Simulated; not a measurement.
**KNbO3 with two functionals, isotropic strain −1.17 %**

The reference is KNbO3 in the cubic perovskite structure (space group Pm-3m, No. 221; a = 4.0266 Å).

(Cell as relaxed with PBE.)

Levels (PAW, earlier PAW set): PBE (420 eV, spin-orbit coupling left out); r2SCAN (500 eV, no spin-orbit coupling).

Each level relaxes its own structure.

```json
[
 {"base": "volume per atom", "PBE": "13.06 Å³", "r2SCAN": "12.76 Å³"},
 {"base": "lattice parameter a", "PBE": "4.027 Å", "r2SCAN": "3.996 Å"},
 {"base": "band gap", "PBE": "1.53 eV", "r2SCAN": "1.95 eV"}
]
```

The change: every lattice vector is shortened by 1.17 %; the atoms relax in the strained cell.

| quantity | PBE | r2SCAN |
|---|---|---|
| pressure | 6.71 GPa | ___ |
| energy relative to the base (free energy F) | +9.2 meV/atom | ___ |
| band gap | 1.61 eV | ___ |
| smallest direct gap | 2.25 eV | ___ |

### Question
What does r2SCAN give?

### Answer

- pressure, r2SCAN: 7.46 GPa
- energy relative to the base (free energy F), r2SCAN: +10 meV/atom
- band gap, r2SCAN: 2.04 eV
- smallest direct gap, r2SCAN: 2.70 eV

PBE's pressure lies 0.75 GPa below r2SCAN's; PBE's energy relative to the base lies 0.8 meV/atom below r2SCAN's; PBE's band gap lies 0.43 eV below r2SCAN's; PBE's smallest direct gap lies 0.455 eV below r2SCAN's. Neither level is exact; r2SCAN is the comparison here, not a measurement.

Whether these cells are dynamically stable was not tested. Many cubic perovskites are stable only at high temperature; tilts and polar distortions were not tested. This is not the structure that KNbO3 has at room temperature and ambient pressure.
